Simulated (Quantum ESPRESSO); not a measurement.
Worked example: self-consistent single point of ZnMo3 (Pm-3m, 4 atoms in the cell) in Quantum ESPRESSO.

Method of the run: LDA (PZ), GBRV 1.5 ultrasoft (LDA) pseudopotentials (plane waves; Quantum ESPRESSO).

```
ZnMo3
1.0
    3.94315     0.00000     0.00000
    0.00000     3.94315     0.00000
    0.00000     0.00000     3.94315
Zn Mo
1 3
Direct
  0.00000   0.00000   0.00000
  0.00000   0.50000   0.50000
  0.50000   0.00000   0.50000
  0.50000   0.50000   0.00000
```

Reference input (self-consistent single point, DFT, LDA (PZ), plane waves, GBRV 1.5 ultrasoft (LDA) pseudopotentials): ecutwfc = 50 Ry; ecutrho = 400 Ry; occupations = smearing; smearing = methfessel-paxton; degauss = 0.0147 Ry; potentials = {Zn: zn_lda_v1.uspp.F.UPF, Mo: mo_lda_v1.uspp.F.UPF}; K_POINTS = automatic 8 8 8 0 0 0; conv_thr = 1e-10 Ry; mixing_beta = 0.4. This run's input differs from it in these lines:

```diff
@@ -21,2 +21,3 @@
   mixing_beta = 0.4
+  tqr = .true.
 /
```

Output, abridged:

```
     Self-consistent Calculation

     iteration #  1     ecut=    50.00 Ry     beta= 0.40

     Threshold (ethr) on eigenvalues was too large:
     Diagonalizing with lowered threshold

     negative rho (up, down):  8.617E-05 0.000E+00

     total energy              =    -879.51099427 Ry
     estimated scf accuracy    <       0.49591464 Ry

     iteration #  2     ecut=    50.00 Ry     beta= 0.40

     negative rho (up, down):  1.100E-04 0.000E+00

     total energy              =    -879.65551579 Ry
     estimated scf accuracy    <       0.24554169 Ry

     iteration #  3     ecut=    50.00 Ry     beta= 0.40

     negative rho (up, down):  1.281E-04 0.000E+00

     total energy              =    -879.67959759 Ry
     estimated scf accuracy    <       0.01314143 Ry

   [... 7 blocks of this kind left out ...]

     iteration # 11     ecut=    50.00 Ry     beta= 0.40

     negative rho (up, down):  1.093E-04 0.000E+00

     total energy              =    -879.68352244 Ry
     estimated scf accuracy    <          5.8E-09 Ry

     iteration # 12     ecut=    50.00 Ry     beta= 0.40

     negative rho (up, down):  1.093E-04 0.000E+00
     End of self-consistent calculation

     the Fermi energy is    19.2441 ev

!    total energy              =    -879.68352244 Ry
     estimated scf accuracy    <          6.4E-11 Ry
     smearing contrib. (-TS)   =       0.00019921 Ry
     internal energy E=F+TS    =    -879.68372165 Ry

     convergence has been achieved in  12 iterations

     negative rho (up, down):  1.093E-04 0.000E+00

     Forces acting on atoms (cartesian axes, Ry/au):

     atom    1 type  1   force =     0.00000000    0.00000000    0.00000000
   [... zero for the other atoms too ...]

     Total force =     0.000000     Total SCF correction =     0.000000

     negative rho (up, down):  1.093E-04 0.000E+00
          total   stress  (Ry/bohr**3)                   (kbar)     P=     -146.66
  -0.00099697   0.00000000   0.00000000         -146.66        0.00        0.00
   0.00000000  -0.00099697   0.00000000            0.00     -146.66        0.00
   0.00000000   0.00000000  -0.00099697            0.00        0.00     -146.66

   JOB DONE.
```

The run converged in 12 iterations. Against the reference run the free energy drops by 1.1 meV/atom and the pressure goes from -14.16 to -14.67 GPa. These shifts are numerical, not physical: `tqr` treats the augmentation charges in real space, and the run warned that their integrals on this grid differ too much from the target values.

The starting cell comes from a database of computed structures (which also holds hypothetical and non-ambient phases and stackings), without a prior relaxation at this level. Spin polarisation is off. With a pressure of about -15 GPa the cell is away from its equilibrium volume at this level.

Cost on one core of a shared machine: roughly 90 s.
